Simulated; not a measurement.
Subject: the energy of one form of Y over another. The value is E(A) − E(B), in meV per atom.

A: Y (diamond, Fd-3m), 2 atoms in the cell; this is a structure built by hand that this text hasn't matched to a measured one, k-point mesh 14×14×14 on the run's own vectors.
```xyz
2
Lattice="0.0000 3.5516 3.5516 3.5516 0.0000 3.5516 3.5516 3.5516 0.0000" Properties=species:S:1:pos:R:3 pbc="T T T"
Y      0.0000     0.0000     0.0000
Y      1.7758     1.7758     1.7758
```

B: Y (hcp, P6₃/mmc), 2 atoms in the cell, k-point mesh 24×24×10 on the run's own vectors.
```xyz
2
Lattice="3.6525 0.0000 0.0000 -1.8262 3.1631 0.0000 0.0000 0.0000 5.7029" Properties=species:S:1:pos:R:3 pbc="T T T"
Y      0.0000     2.1087     4.2771
Y      1.8262     1.0544     1.4257
```

Computed with an electronic-structure code (plane waves, PAW), the program's default PAW set, cutoff 420 eV, 500 eV for r2SCAN. The structures are at rest with PBE; other levels are single points on them. Neutral cells; Fermi-Dirac smearing of at most 0.10 eV in the solids, energies taken to zero width. The lattices are those relaxed with PBE, so at other levels the solids can be strained, which adds to the spread. A dispersion term (D3(BJ), or D4 for r2SCAN) was computed beside these levels and is taken off wherever the name lacks it. Static lattices, no vibrational contributions. No phonons were computed, so the higher form may be unstable once its symmetry is let go.

Task: What value does PBE give?

Result: 1985 meV/atom for A less B, so Y (hcp, P6₃/mmc) (B) lies lower.

Task: What do the other levels give, and how wide is the spread?

Result: 
```tsv
Level	value (meV/atom)	less PBE
r2SCAN	2134	149
```

The levels shown span 149 meV/atom, from PBE (1985) to r2SCAN (2134).

The program is a first-principles code.
